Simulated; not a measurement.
A bare Pd wire along [110], 9 atoms a period, stretched and compressed along its axis from its relaxed period of 2.680 Å, atoms relaxed at each length.

Level of theory: PBE (plane waves to 420 eV, PAW). Mesh 1×1×22. No spin polarisation, so a magnetic state wasn't tested. Periodic along z alone, with about 11 Å of vacuum beside it. An idealised model, cut from the bulk lattice. It keeps the symmetry and period of its start, so it need not be a minimum against all distortions. Buckling under compression is shut out by symmetry and the short period. Energies are free energies at a Fermi–Dirac width of 0.05 eV, from the unstrained cell.

```csv
strain (%),energy (meV a period),axial force (nN)
-3.0,(withheld),(withheld)
-1.5,(withheld),(withheld)
0.0,0,-0.02
+1.5,+20,+1.52
+3.0,+71,+2.58
+6.0,+232,+3.67
```

Question: Complete the blanks.

Answer: 
- -1.5, energy (meV a period): +25
- -1.5, axial force (nN): -2.05
- -3.0, energy (meV a period): +104
- -3.0, axial force (nN): -4.44
